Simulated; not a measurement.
Step 2 of the relaxation of O interstitial in Ta2O5 (C2/c), charge −2: positions (Å) and forces (eV/Å). Computed with PBE, PAW (plane waves to 420 eV). 2×2×2 shifted k-points, no spin polarisation. The relaxation began from host sites, with small random moves. Other starts of this defect can end lower.

```
113
Lattice="12.9232 0.0000 0.1629 0.0000 9.8517 0.0000 -2.6808 0.0000 10.8606" Properties=species:S:1:pos:R:3:forces:R:3 pbc="T T T"
Ta     1.4605     1.2192     1.4810    0.2355   -0.1244    0.0721
Ta     0.7891     3.7160     4.1956   -0.0712    0.0950   -0.0149
Ta     3.6769     1.2681     4.0350    0.0646   -0.0904   -0.5300
Ta     4.2892     3.7110     1.3267    0.9701   -0.5315   -0.3103
Ta     7.2921     1.2240     4.3550   -0.5604   -0.2717   -1.0405
Ta     7.9044     3.6327     1.5575   -0.1684   -1.2705   -0.0113
Ta    10.7973     1.2157     1.3978   -0.6781    0.1335   -0.3976
Ta    10.1049     3.6996     4.0942    0.0547   -0.0361   -0.0411
O     -0.3147     0.5330     1.3570    0.1054    0.0062   -0.0020
O     -1.0066     4.3846     4.0655    0.0874   -0.0260    0.0368
O      0.1229     2.2185     5.3559   -0.0077    0.0067   -0.0356
O      0.8086     2.7110     2.6467   -0.1169    0.1121    0.0608
O      1.8001     0.3348     3.4389   -0.1734   -0.0884    0.0258
O      2.4384     4.6094     0.7316    0.0828   -0.0370   -0.0922
O      3.3091     2.1445     2.0722   -0.2299   -0.3805    0.1960
O      2.6385     2.8057     4.7880    0.0795   -0.0170    0.0212
O      4.9228     0.2241     0.0945   -1.0599   -0.7892   -0.5139
O      4.3017     4.6914     2.8753   -0.0988    0.3265    0.5174
O      5.4400     1.9028     4.1607    0.3385    0.0162    0.1164
O      6.1077     3.0815     1.4817   -1.8941    1.6912    0.0448
O      7.3037     0.1680     2.8603    0.3170   -0.1200    2.0550
O      6.5911     4.6760     5.4469    0.0455   -0.0039    0.0014
O      9.0822     2.1987     0.7746    0.7986   -0.2348   -0.0813
O      8.2849     2.7917     3.5402    0.1030    0.1084   -0.2165
O      9.1329     0.3356     4.8772    0.1471    0.0550    0.2715
O      9.7970     4.6007     2.1531   -0.0228   -0.0834    0.1217
O     10.8137     2.2129     2.9575    0.0382    0.0757    0.1121
O     11.5038     2.7119     0.2256    0.3569    0.2040   -0.2182
Ta     0.1123     1.2129     6.9049    0.0418    0.0468    0.0586
Ta    -0.5357     3.7088     9.6331   -0.1442    0.0259   -0.1526
Ta     2.2908     1.2609     9.4208    1.2428    0.0558    1.0957
Ta     2.9989     3.6836     6.7404   -0.0164   -0.1632    0.0766
Ta     5.8960     1.2642     9.7300   -1.2404   -0.3442    1.3914
Ta     6.5836     3.6859     7.0108   -0.0710    0.2404    0.2470
Ta     9.4456     1.2261     6.8323    0.0117   -0.1496    0.1485
Ta     8.7896     3.7118     9.5442   -0.2398   -0.1908    0.2374
O     -1.6766     0.5423     6.7872    0.0897   -0.0353    0.0198
O     -2.3383     4.3909     9.5006    0.2379    0.0448   -0.0169
O     -1.2152     2.2170    10.7853    0.0424    0.0168   -0.0288
O     -0.5350     2.7142     8.0738   -0.0468   -0.0331   -0.0386
O      0.4611     0.3394     8.8550   -0.2359   -0.0328   -0.1692
O      1.1339     4.5859     6.1633   -0.0748    0.0442   -0.0726
O      1.9736     2.1305     7.4949   -0.1490    0.0196   -0.2560
O      1.3041     2.8209    10.2075   -0.0735    0.0160   -0.0013
O      3.6491     0.2439     5.5749   -0.0462   -0.1209    0.1507
O      2.9844     4.6784     8.2918   -0.0042    0.0292   -0.0167
O      4.1235     1.9271     9.4072   -0.5787    0.0376   -0.6262
O      4.7891     3.0092     6.8611   -0.0091    0.0198   -0.1140
O      5.9364     0.2521     8.1524    0.1618   -0.1948   -0.2048
O      5.2339     4.6785    10.8682    0.0420   -0.1222    0.0130
O      7.6093     2.1423     6.2871    0.0975   -0.1612   -0.0881
O      6.9415     2.8085     8.9477    0.1442    0.1602   -0.0900
O      7.7751     0.3434    10.2892    0.7055   -0.2904   -0.0969
O      8.4492     4.5947     7.5773    0.0397    0.0450   -0.0479
O      9.4636     2.2210     8.3856    0.0785   -0.0598   -0.0539
O     10.1195     2.7028     5.6606    0.0154    0.1194   -0.0321
Ta     1.4456     6.1480     1.4803   -0.1296    0.0064    0.0757
Ta     0.7917     8.6486     4.1957    0.0322    0.1435   -0.0265
Ta     3.6534     6.1902     4.0385    0.2953   -0.0434   -0.3176
Ta     4.2904     8.6059     1.3070    0.8170    0.2037   -0.7228
Ta     7.2660     6.1707     4.2784   -0.0383   -0.0786   -0.2467
Ta     7.8775     8.6377     1.5664   -0.4218    1.5068   -0.5837
Ta    10.7706     6.1456     1.3871   -0.2710    0.0851    0.0162
Ta    10.1230     8.6283     4.1016   -0.2232    0.0499   -0.1686
O     -0.3491     5.4704     1.3555    0.1985    0.0126    0.0427
O     -1.0077     9.3159     4.0734    0.1636    0.0187    0.0384
O      0.1279     7.1445     5.3596   -0.0052   -0.0019   -0.0358
O      0.7919     7.6410     2.6498   -0.0364    0.0193   -0.0131
O      1.8061     5.2720     3.4504   -0.2340   -0.0953    0.0016
O      2.4583     9.5060     0.7191   -0.2170    0.0691    0.0331
O      3.3045     7.0453     2.0722   -0.1202   -0.0890   -0.0107
O      2.6441     7.7320     4.7807   -0.0753    0.0169   -0.0122
O      4.9763     5.1856     0.1435   -0.0289    0.2537   -0.2093
O      4.2971     9.5830     2.8420   -0.0760    0.5105    0.6657
O      5.4558     6.8455     4.1570   -0.0917   -0.0021   -0.0098
O      6.1159     7.9315     1.4052   -0.4288   -0.0853    0.0115
O      7.2849     5.1654     2.7294    0.0401    0.1634    0.2765
O      6.5818     9.5982     5.4710   -0.0284   -0.0561    0.2134
O      8.9337     7.0545     0.8144    0.0575   -0.2226    0.0441
O      8.2657     7.7248     3.5328    0.1082   -0.1960    0.0698
O      9.1115     5.2607     4.8650    0.0576    0.0045    0.0618
O      9.7909     9.5343     2.1562    0.0329   -0.0640    0.1353
O     10.7891     7.1543     2.9460    0.0524   -0.0711   -0.0057
O     11.4639     7.6340     0.2304    0.0567    0.0958   -0.0523
Ta     0.1250     6.1411     6.9072   -0.0444   -0.0530    0.1458
Ta    -0.5453     8.6318     9.6235   -0.0906    0.1039    0.0027
Ta     2.3206     6.1812     9.4518    0.0245   -0.0821    0.2356
Ta     2.9971     8.6043     6.7447    0.1245    0.0654   -0.0152
Ta     5.9066     6.1633     9.7404   -0.1454    0.1684    0.1074
Ta     6.5762     8.6012     7.0268   -0.1769    0.3254    0.2835
Ta     9.4492     6.1456     6.8244   -0.1892    0.0591    0.0209
Ta     8.7751     8.6428     9.5403   -0.3427    0.2246    0.2579
O     -1.6741     5.4672     6.7859    0.1184    0.0008   -0.0071
O     -2.3465     9.3101     9.4945    0.2166   -0.0127    0.0088
O     -1.2262     7.1438    10.7846   -0.0078    0.0310   -0.0097
O     -0.5471     7.6365     8.0691   -0.0072   -0.0515   -0.0901
O      0.4653     5.2579     8.8708   -0.0725    0.0460   -0.1033
O      1.1300     9.5181     6.1585   -0.0728    0.0201   -0.0290
O      1.9745     7.0459     7.4883   -0.0214    0.0195   -0.0746
O      1.2881     7.7204    10.1774   -0.0534   -0.1246    0.0184
O      3.6511     5.1774     5.5833   -0.0214   -0.0163    0.1123
O      2.9933     9.5886     8.2915   -0.1385   -0.0547   -0.0916
O      4.1145     6.8589     9.5734    0.0436   -0.0186   -0.0086
O      4.7848     7.9135     6.8658   -0.1312   -0.0466   -0.0050
O      5.9255     5.1862     8.1599    0.0208   -0.1062   -0.0516
O      5.3591     9.5415    10.8171    1.0510   -0.7910   -1.1490
O      7.5974     7.0543     6.2463    0.1684   -0.1702   -0.0463
O      6.9293     7.7132     8.9699    0.0840    0.0548   -0.0866
O      7.7734     5.2673    10.2969    0.0615   -0.0509    0.0386
O      8.4560     9.5103     7.5799    0.1004    0.0893   -0.0379
O      9.4458     7.1410     8.3783    0.0638   -0.0852   -0.0852
O     10.1234     7.6403     5.6657    0.0106   -0.0250   -0.0163
O      6.7435     1.1614     1.0204    1.1776    0.5772   -0.0766
```

The cell's energy here lies 5.17 eV above the relaxed end, reached after 18 steps.
